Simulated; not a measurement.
Base system: Ga₂O₃ (space group C2/m, No. 12).

```xyz
10
Lattice="6.2276 -1.5417 0.0000 6.2276 1.5417 0.0000 -1.3923 0.0000 5.7103" Properties=species:S:1:pos:R:3 pbc="T T T"
Ga     0.0133     0.0000     4.5380
Ga    11.0496     0.0000     1.1723
Ga     7.7644     0.0000     1.7940
Ga     3.2986     0.0000     3.9164
O      1.8842     0.0000     0.6235
O      9.1787     0.0000     5.0868
O      1.3778     0.0000     3.2227
O      9.6851     0.0000     2.4876
O      5.8207     0.0000     1.4659
O      5.2422     0.0000     4.2444
```

Cartesian axes are those of the cell as printed.

Method: PBE, PAW, cutoff 420 eV, without spin-orbit coupling.

Base values:

```
Property   Result
--------  -------
Band gap  2.01 eV
```

It is then changed as follows: a pure shear with ε_yz = ε_zy = 0.0155; the atoms relax in the strained cell.

Task: Predict the new largest internal atomic displacement, stress, band gap and energy relative to the base.

Result: The largest internal atomic displacement amounts to 0.020 Å; the stress (xx, yy, zz, yz, xz, xy; compression positive) is (0.17, 0.19, 0.14, -1.33, 0.03, -0.48) GPa; the band gap remains 2.01 eV; the energy goes up by 1.4 meV/atom.

No phonon test of stability was made.
